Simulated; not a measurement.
```xyz
16
Lattice="4.2367 0.0000 0.0000 -2.1183 3.6690 0.0000 0.0000 0.0000 27.6798" Properties=species:S:1:pos:R:3 pbc="T T T"
Hg     0.0000     0.0000    -0.0007
S      0.0000     0.0000     2.5983
Hg     0.0000     2.4460     3.4615
S      0.0000     2.4460     6.0555
Hg     0.0000     4.8921     6.9193
S      0.0000     4.8921     9.5145
Hg     0.0000     0.0000    10.3781
S      0.0000     0.0000    12.9731
Hg     0.0000     2.4460    13.8393
S      0.0000     2.4460    16.4382
Hg     0.0000     0.0000    17.3014
S      0.0000     0.0000    19.8954
Hg     0.0000     4.8921    20.7592
S      0.0000     4.8921    23.3544
Hg     0.0000     2.4460    24.2180
S      0.0000     2.4460    26.8130
```

Level of theory: PBE (plane waves to 420 eV, PAW). No spin–orbit coupling; with elements this heavy it can move edges by tenths of an eV. Its k-point mesh 12×12×2, Fermi–Dirac width 0.01 eV.

Question: This stack holds a planar fault. Which, and at what energy?

Answer: 2 × twin boundary in 3C of HgS (in a parent form that need not be the stable one), layers hccchccc; about 6 mJ/m² each.
